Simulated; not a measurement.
Consider interstitial Ag in tetragonal SrTiO3, charge state +1. The step: a concerted move, in which Ag travels most; the atom moves 2.46 Å along (0.19, -0.21, 0.24) of the unit cell; the moving atom starts with neighbours O at 2.18, 2 O at 2.22, O at 2.31; 2 Sr at 2.59; Ti at 2.82 Å and ends with O at 2.08, O at 2.18, O at 2.28, O at 2.34; Sr at 2.51, Sr at 2.54; Ti at 2.67 Å. DFT values are from the program (plane-wave PAW, 420 eV unless said) in a cell of 80 host sites, spin-restricted, static, with no finite-size correction. The charge state is imposed; whether it is stable for some Fermi level was not computed. Sites that were not tried may lie lower. For the PBE band: the check of the saddle point's order was inconclusive.

```
Level                                                                    Forward barrier (eV)  Cost of the band or of the saddle's single point
-----------------------------------------------------------------------  --------------------  ------------------------------------------------
CHGNet universal potential (has no charge state), its own band                           1.15                                                 -
PBE, one k-point at (0.250, 0.250, 0.250), band relaxed                                  1.27               about 4 core-hours (a rough figure)
PBE, a 2×2×2 k-point mesh shifted by half a step, same geometries                        1.27                     around 5 core-minutes (rough)
r2SCAN at 500 eV, one k-point at (0.250, 0.250, 0.250), same geometries                     …                   around 2.7 core-minutes (rough)
```

Problem. Fill in the missing entries.

Solution. 
- r2SCAN at 500 eV, one k-point at (0.250, 0.250, 0.250), same geometries, Forward barrier (eV): 1.35

The program is a quantum-chemistry and plane-wave code.
